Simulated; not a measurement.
Starting geometry of a relaxation of a model of amorphous Si40C24, as a machine-learned potential (CHGNet) and a short ab initio anneal left it, thermal displacements included (the thermostat lags, so the frame can be far hotter than the set 300 K). It is a model cell: composition and starting density were chosen by hand, and all elements were melted together.

```xyz
64
Lattice="9.2198 0.0000 0.0000 0.0000 9.2198 0.0000 0.0000 0.0000 9.2198" Properties=species:S:1:pos:R:3 pbc="T T T"
Si     3.6613     7.8855     3.3182
Si     9.1824     8.6090     9.0378
Si     1.5048     1.6637     8.0953
Si     8.3847     3.4858     2.8652
Si     3.6838     2.9488     0.1734
Si     1.3857     5.9402     0.8576
Si     4.0280     5.6514     7.7639
Si     0.6664     4.1046     8.5901
Si     1.8431     0.4146     1.4749
Si     6.2016     4.1676     0.8289
Si     8.9402     4.3004     5.8632
Si     3.4279     5.3992     1.9381
Si     5.9961     0.4626     0.2265
Si     4.7069     4.2562     4.6182
Si     2.8537     3.0933     6.7206
Si     5.7558     2.8273     7.3395
Si     4.3889     7.8093     0.2233
Si     7.8733     0.7236     5.2274
Si     5.2582     7.6002     5.9381
Si     8.7131     6.4807     1.8385
Si     8.4586     7.1285     5.5434
Si     7.9691     2.1344     6.8045
Si     6.9110     3.0791     4.6183
Si     8.1423     1.7312     0.5486
Si     8.3145     8.4399     2.8821
Si     5.7912     0.7854     4.1085
Si     6.7748     5.6356     4.0431
Si     0.8835     2.5550     4.7978
Si     1.1583     3.1601     1.7429
Si     4.5186     0.4434     7.0028
Si     2.5398     8.6200     7.4554
Si     7.0916     8.0665     8.2877
Si     2.6079     3.5682     3.6277
Si     2.8738     1.0445     4.3820
Si     4.8110     2.4416     2.8933
Si     2.6568     6.0762     4.5807
Si     1.2914     6.6208     6.9116
Si     7.2541     5.6217     8.0218
Si     1.0088     0.1622     5.4118
Si     6.0894     6.5659     1.9646
C      2.8042     8.5148     0.1192
C      1.9941     1.9527     0.5812
C      9.0190     5.2766     7.4421
C      5.7896     4.4864     8.2093
C      1.4233     7.5144     9.1989
C      8.4710     5.3692     3.1793
C      4.4024     1.4013     5.3365
C      4.6000     2.8016     5.8484
C      2.8033     0.1509     2.8334
C      9.0668     0.2336     1.4005
C      8.8574     5.5335     4.5632
C      2.7127     4.2549     8.1893
C      6.8626     7.0131     6.6787
C      8.8821     8.5971     4.5042
C      7.2947     6.4609     0.4061
C      8.9152     2.4401     8.3136
C      4.1678     5.8785     5.7625
C      0.8792     0.2458     7.3117
C      4.4687     3.9568     1.5374
C      4.4084     6.9504     1.7055
C      6.7196     7.4406     3.5724
C      7.2543     3.0261     1.4736
C      4.9047     1.6550     8.5738
C      5.3053     8.2471     4.2324
```

Level of theory: PBE, scalar-relativistic without spin-orbit coupling (plane waves to 420 eV, PAW). Sampling: one k-point at (1/4, 1/4, 1/4); Fermi-Dirac width 0.05 eV; no spin polarisation. The cell may change its shape at fixed volume.

Cut-offs for bonds: Si-Si 2.56 Å, Si-C 2.20 Å, C-C 1.74 Å.

**Question.** What does the relaxation do?

**Answer.** The energy falls by 198 meV/atom in 35 steps, and the largest force component goes from 5.43 to 0.028 eV/Å. The run converged. Stress components of up to 9.3 GPa stay. Mean coordination at one set of cut-offs (metal atoms count anions alone where O, N, F or Cl are present): Si 3.83 to 4.03, C 3.79 to 3.96. A later run seeded with moments lost them.

**Question.** Which 6 atoms move most, and how (Å, apart from the cell's own change and a common shift)?

**Answer.** 
```csv
atom,dx,dy,dz
Si35,0.84,-0.52,-0.79
Si36,0.10,0.73,0.91
Si22,-0.23,-0.21,0.58
Si13,-0.57,-0.19,0.03
C41,-0.42,-0.40,-0.16
C59,0.05,-0.55,0.00
```
